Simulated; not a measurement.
The starting structures come from a database of crystals and need not be the phases stable at ambient conditions.

 Where the default PAW files enter, the runs use the earlier of the program's two default sets.

Data:

```
CELL_PARAMETERS angstrom
      3.80832     0.00000     0.00000
     -1.90416     3.29810     0.00000
      0.00000     0.00000    43.62514
ATOMIC_POSITIONS crystal
  Zn 0.00000 0.00000 0.14290
  Zn 0.66667 0.33333 0.07150
  Zn 0.00000 0.00000 0.57140
  Zn 0.33333 0.66667 0.21430
  Zn 0.33333 0.66667 0.78570
  Zn 0.66667 0.33333 0.64290
  Zn 0.66667 0.33333 0.42870
  Zn 0.00000 0.00000 0.85720
  Zn 0.66667 0.33333 0.92860
  Zn 0.00000 0.00000 0.71440
  Zn 0.66667 0.33333 0.28570
  Zn 0.00000 0.00000 0.35720
  Zn 0.33333 0.66667 0.00000
  Zn 0.33333 0.66667 0.50000
  S  0.33333 0.66667 0.55350
  S  0.66667 0.33333 0.48210
  S  0.00000 0.00000 0.19640
  S  0.66667 0.33333 0.33920
  S  0.00000 0.00000 0.91070
  S  0.33333 0.66667 0.83930
  S  0.00000 0.00000 0.76780
  S  0.33333 0.66667 0.26780
  S  0.66667 0.33333 0.69650
  S  0.00000 0.00000 0.41070
  S  0.33333 0.66667 0.05360
  S  0.00000 0.00000 0.62490
  S  0.66667 0.33333 0.98210
  S  0.66667 0.33333 0.12500
```

Space group of this cell: P3m1. The cell is taken as given.

The numbers are results of r2SCAN (plane waves, PAW), not measurements.

The current runs along the normal of the first two printed vectors; no spin-orbit coupling. Scaled by the factor s: all lengths (ions clamped). Meshes 12×12×1 and 12×12 across the current in all rows.

| s | mean pressure (GPa) | band gap (eV) |
|---|---|---|
| 0.98 | 5.5 | 3.00 |
| 1.00 | 0.1 | 2.72 |
| 1.02 | -4.0 | ? |

Problem. Take the slope of the band gap against ln s from the two given rows, extrapolate to s = 1.02, and say what the run there gives.

Solution. Slope = (3.00 − 2.72) / ln 0.98 = -13.9 eV. The line gives 2.72 + (-13.9) × ln 1.02 = 2.45 eV. The run gives 2.44 eV, the same within the rounding of the given gaps.
